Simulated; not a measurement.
LiH in the rock salt structure: quasi-harmonic values at 300 K, zero-point motion included, from the program (plane waves, PAW) with several functionals, beside measured values. Phonon and k meshes: PBEsol 5×5×5 / 15×15×15; PBE 5×5×5 / 15×15×15; r2SCAN 5×5×5 / 15×15×15.  Misses against the measured value stand in brackets.

```tsv
quantity	PBEsol	PBE	r2SCAN	measured
Grüneisen parameter	1.20 (-6 %)	1.32 (+3 %)	1.29 (+1 %)	1.28
```

Static volumes: PBEsol 7.88, r2SCAN 8.03, PBE 8.04 Å³/atom. The Grüneisen parameter rises with the volume in this order; r2SCAN lies closest to the measured value, and PBE is high by 3 %.

These misses hold whatever the vibrational approximation and the meshes add; that part was not separated from the functional's. The r2SCAN phonons come from finite displacements on the same 5×5×5 mesh as the others', which use linear response. The source of the Grüneisen parameter states no temperature.

Rough processor time relative to the cheapest run (shared machines of one class; gaps under a factor of two mean little): PBEsol 1.0, PBE 1.2, r2SCAN 4.

Measured values: Cormac Toher, Corey Oses, Jose J. Plata et al., Physical Review Materials (2017), arXiv:1611.05714.

The PAW data sets were generated under PBE and serve the other functionals too.

The program is an electronic-structure code.
